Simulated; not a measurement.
Consider the following.

```
AlLaO3
1.0
    3.77163     0.00000     0.00000
    0.00000     3.77163     0.00000
    0.00000     0.00000     3.77163
La Al O
1 1 3
Direct
  0.50000   0.50000   0.50000
  0.00000   0.00000   0.00000
  0.00000   0.50000   0.00000
  0.50000   0.00000   0.00000
  0.00000   0.00000   0.50000
```

The numbers are results of PBEsol with spin-orbit coupling, rigid bands (plane waves, PAW), not measurements. How the cell was made: cell and atoms relaxed with PBEsol.

**Question.** What conductivity effective mass do dilute holes have at 300 K?

**Answer.** 1.57 mₑ.

**Question.** What conductivity effective mass do dilute electrons have at 300 K?

**Answer.** 0.57 mₑ.

**Question.** And the band gap?

**Answer.** 3.44 eV at this level; semilocal functionals usually fall short of the measured gap.

Rigid bands, one relaxation time for all states, no polarons.

LaAlO3 (Pm-3m): a high-temperature phase held by its symmetry.
